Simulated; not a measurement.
Band offset of BN/BeO (10-10) on BeO by the potential line-up, from a (10-10) superlattice of 3 layers of BN and 5 of BeO (both in the wurtzite type), in-plane lattice that of BeO, which stretches BN strongly (in-plane tension of 46 and 37 GPa in its bulk), so the BN edges and the offsets are those of stretched BN, not of relaxed BN; the cell holds B6N6Be10O10 (BN held in this type, which need not be the stable form). Offsets are the edge of BeO less that of BN.

Computed with PBE (plane waves to 420 eV, PAW). No spin–orbit coupling; PBE gaps are too small against experiment. Its k-point mesh 9×6×2, Fermi–Dirac width 0.01 eV.

```tsv
quantity (eV)	BN	BeO
valence edge over the bulk's mean potential (PBE)	7.971	3.816
conduction edge over the same (PBE)	13.193	11.269
```

In the superlattice the mean electrostatic potential energy in BeO lies +1.501 eV against that in BN (PBE).

**Question.** Work out the offsets and the type of alignment.

**Answer.** Valence: 3.816 − (7.971) + (+1.501) = -2.65 eV. Conduction: 11.269 − (13.193) + (+1.501) = -0.42 eV. In PBE the junction is type II (staggered). The conduction offset is small beside PBE's gap errors in such wide-gap insulators, so a better level could change its sign and make the junction type I.
